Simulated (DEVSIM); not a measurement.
System: TaN/ZrO2/SiO2/p-Si capacitor, at 300 K.

| layer (left to right) | material | thickness (nm) | Na (cm⁻³) |
|---|---|---|---|
| 1 | ZrO2 | 6.90 | - |
| 2 | SiO2 | 1.20 | - |
| 3 | Si | 3300 | 3e16 |

Metal gate on the left, work function 4.4 eV. Fixed charge at the semiconductor interface 4.5e10 cm⁻² (in units of +e); no interface traps.

The device is made up for the run: typed textbook-type constants, with dimensions and the other settings drawn at random. Values at 300 K.

| parameter | ZrO2 | SiO2 | Si |
|---|---|---|---|
| gap (eV) | 5.7 | 9 | 1.124 |
| affinity (eV) | 2.6 | 0.9 | 4.05 |
| permittivity | 25 | 3.9 | 11.7 |
| Nc (cm⁻³) | - | - | 2.86e19 |
| Nv (cm⁻³) | - | - | 3.1e19 |

DEVSIM, 1D Poisson equation in equilibrium, Boltzmann statistics, complete ionisation; no quantum confinement or tunnelling. Metal contacts follow the ideal Schottky-Mott rule: no Fermi-level pinning, no interface dipoles.

The substrate doping was swept, all else fixed.

```
substrate doping (cm^-3)  flat-band voltage (V)  threshold voltage (band bending 2φF) (V)  minimum of the low-frequency capacitance (μF/cm²)
------------------------  ---------------------  ----------------------------------------  -------------------------------------------------
1.5e15                                    -0.52                                      0.10                                             0.0161
3e15                                      -0.54                                       ___                                                ___
6e15                                      -0.56                                      0.15                                             0.0307
1.5e16                                    -0.58                                      0.19                                             0.0450
3e16                                      -0.60                                      0.22                                             0.0613
6e16                                      -0.62                                      0.27                                             0.0849
```

Question: Fill in the missing entries.

Answer: 
- 3e15, threshold voltage (band bending 2φF) (V): 0.12
- 3e15, minimum of the low-frequency capacitance (μF/cm²): 0.0222
